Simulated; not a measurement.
**The (113) surface of silicon, 1 pair of surface atoms bonded, H on both atoms of one pair (paired Si at depth 0.0 Å) alone (bottom of the slab: built like the top, H on every dangling bond, free)**

Level of theory: PBE (plane waves to 420 eV, PAW).

Slab: 42 atoms, 16.3 Å thick at the start with caps and adatoms; k 4x5x1, smearing 0.025 eV, dipole-corrected; 4 atoms held, the rest relaxed; no symmetry held; no spin, no spin-orbit, no U. In PBE it lies 0.12 eV a 1x1 cell over the lowest computed structure of the same composition (1 pair of surface atoms bonded, H on all but both atoms of one pair (paired Si at depth 0.0 Å), spin-polarised start).

* **gap of the slab on its k-mesh**: 0.21 eV
* **highest filled level below the top vacuum level**: 4.92 eV
* **energy released by relaxation**: 1.21 eV
* **cost**: roughly 24 core-minutes
